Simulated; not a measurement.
```xyz
18
Lattice="18.0000 0.0000 0.0000 0.0000 18.0000 0.0000 0.0000 0.0000 6.4862" Properties=species:S:1:pos:R:3 pbc="T T T"
Pb     5.9318     5.9318     0.0000
Te     5.7992     5.7992     3.2431
Te     5.6922     9.0000     0.0000
Pb     5.8182     9.0000     3.2431
Pb     5.9318    12.0682     0.0000
Te     5.7992    12.2008     3.2431
Te     9.0000     5.6922     0.0000
Pb     9.0000     5.8182     3.2431
Pb     9.0000     9.0000     0.0000
Te     9.0000     9.0000     3.2431
Te     9.0000    12.3078     0.0000
Pb     9.0000    12.1818     3.2431
Pb    12.0682     5.9318     0.0000
Te    12.2008     5.7992     3.2431
Te    12.3078     9.0000     0.0000
Pb    12.1818     9.0000     3.2431
Pb    12.0682    12.0682     0.0000
Te    12.2008    12.2008     3.2431
```

Level of theory: PBE (plane waves to 420 eV, PAW). Mesh 1×1×6. No spin polarisation. Periodic along z alone, with about 11 Å of vacuum beside it. An idealised model, cut from the bulk lattice. It keeps the symmetry and period of its start, so it need not be a minimum against all distortions. Values not marked SOC lack spin–orbit coupling. On relaxing, bonds broke or formed, so the name tells the start alone.

**Question.** Tabulate the two highest filled and two lowest empty levels along the axis, from the valence top.

**Answer.** 
```json
[
 {"k (2π/c)": "0.000", "v2 (eV)": "-0.45", "v1 (eV)": "-0.36", "c1 (eV)": "1.40", "c2 (eV)": "1.48"},
 {"k (2π/c)": "0.042", "v2 (eV)": "-0.45", "v1 (eV)": "-0.36", "c1 (eV)": "1.39", "c2 (eV)": "1.47"},
 {"k (2π/c)": "0.083", "v2 (eV)": "-0.45", "v1 (eV)": "-0.36", "c1 (eV)": "1.36", "c2 (eV)": "1.45"},
 {"k (2π/c)": "0.125", "v2 (eV)": "-0.45", "v1 (eV)": "-0.36", "c1 (eV)": "1.32", "c2 (eV)": "1.42"},
 {"k (2π/c)": "0.167", "v2 (eV)": "-0.45", "v1 (eV)": "-0.37", "c1 (eV)": "1.28", "c2 (eV)": "1.38"},
 {"k (2π/c)": "0.208", "v2 (eV)": "-0.45", "v1 (eV)": "-0.38", "c1 (eV)": "1.24", "c2 (eV)": "1.33"},
 {"k (2π/c)": "0.250", "v2 (eV)": "-0.43", "v1 (eV)": "-0.38", "c1 (eV)": "1.20", "c2 (eV)": "1.30"},
 {"k (2π/c)": "0.292", "v2 (eV)": "-0.38", "v1 (eV)": "-0.35", "c1 (eV)": "1.18", "c2 (eV)": "1.26"},
 {"k (2π/c)": "0.333", "v2 (eV)": "-0.29", "v1 (eV)": "-0.24", "c1 (eV)": "1.17", "c2 (eV)": "1.18"},
 {"k (2π/c)": "0.375", "v2 (eV)": "-0.17", "v1 (eV)": "-0.17", "c1 (eV)": "1.11", "c2 (eV)": "1.11"},
 {"k (2π/c)": "0.417", "v2 (eV)": "-0.09", "v1 (eV)": "-0.09", "c1 (eV)": "1.05", "c2 (eV)": "1.05"},
 {"k (2π/c)": "0.458", "v2 (eV)": "-0.13", "v1 (eV)": "-0.12", "c1 (eV)": "1.01", "c2 (eV)": "1.01"},
 {"k (2π/c)": "0.500", "v2 (eV)": "-0.25", "v1 (eV)": "0.00", "c1 (eV)": "0.99", "c2 (eV)": "0.99"}
]
```
